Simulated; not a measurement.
Take VN in the rock salt structure (space group Fm-3m, No. 225; a = 4.116 Å; ferromagnetic; relaxed with 0.1 eV smearing) as the base. Axes: x, y, z lie along the cube axes.

Structures relaxed with r2SCAN, spin-orbit coupling left out.

Base:

Simulated powder pattern, Co Kα, λ = 1.79026 Å (kinematic, ideal powder, no thermal factors, no anomalous dispersion; the 8 strongest lines at most, above 2 %, up to 2θ = 90°):

| 2θ (°) | I/Imax (%) | hkl |
|---|---|---|
| 44.25 | 74 | (111) |
| 51.56 | 100 | (200) |
| 75.91 | 56 | (220) |

After one change:

Simulated powder pattern, Co Kα, λ = 1.79026 Å (kinematic, ideal powder, no thermal factors, no anomalous dispersion; the 8 strongest lines at most, above 2 %, up to 2θ = 90°):

```tsv
2θ (°)	I/Imax (%)
44.00	100
50.66	47
51.56	89
75.19	51
75.91	25
```

**Question.** Which change produced these results?
(A) uniaxial strain ε_yy = +2.91 %
(B) biaxial strain −4.84 %, plane normal [001], relaxed out of plane
(C) biaxial strain −1.44 %, plane normal [001], relaxed out of plane
(D) uniaxial strain ε_xx = +1.66 %

**Answer.** D, uniaxial strain ε_xx = +1.66 %. Its volume per atom is 8.86 Å³ against 8.72 Å³, and its space group is I4/mmm (No. 139).

Other magnetic orders, which the real material may have, were not ruled out. Stability against distortions was not tested. Seeded moments were not kept for biaxial strain −4.84 %, plane normal [001], relaxed out of plane and biaxial strain −1.44 %, plane normal [001], relaxed out of plane.
